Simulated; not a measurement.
The structure below was relaxed with Kohn–Sham DFT with the PBE functional, run with PAW and 420 eV plane waves, no spin-orbit coupling, earlier PAW set.

Space group P3m1 (No. 156); a = 3.4633 Å, b = 3.4633 Å, c = 8.8199 Å, α = 90.00°, β = 90.00°, γ = 120.00°

```
atom  site  symmetry       x       y       z
----  ----  --------  ------  ------  ------
As      1a       3m.  0.0000  0.0000  0.7577
N       1b       3m.  0.3333  0.6667  0.3962
N       1c       3m.  0.6667  0.3333  0.1055
Ga      1a       3m.  0.0000  0.0000  0.0421
Ga      1b       3m.  0.3333  0.6667  0.6180
Ga      1c       3m.  0.6667  0.3333  0.3305
```

Task: Write out a cell with all atoms.

Result: 
```cif
data_AsGa3N2
_chemical_formula_sum 'As1 N2 Ga3'
_space_group_name_H-M_alt 'P 1'
_space_group_IT_number 1
_cell_length_a 3.46328
_cell_length_b 3.46328
_cell_length_c 8.81991
_cell_angle_alpha 90.000
_cell_angle_beta 90.000
_cell_angle_gamma 120.000
loop_
_space_group_symop_operation_xyz
  'x, y, z'
loop_
_atom_site_label
_atom_site_type_symbol
_atom_site_fract_x
_atom_site_fract_y
_atom_site_fract_z
_atom_site_occupancy
As1 As 0.00000 0.00000 0.75773 1
N1 N 0.33333 0.66667 0.39618 1
N2 N 0.66667 0.33333 0.10555 1
Ga1 Ga 0.00000 0.00000 0.04209 1
Ga2 Ga 0.33333 0.66667 0.61798 1
Ga3 Ga 0.66667 0.33333 0.33048 1
```
This is the conventional cell.

These are small ordered cells, not random alloys; other orderings at the same x differ. Whether these cells are dynamically stable was not tested. All final runs are without spin polarisation. The cell was made from GaAs by this change: x(N) = 0.667, 6 atoms, P3m1.
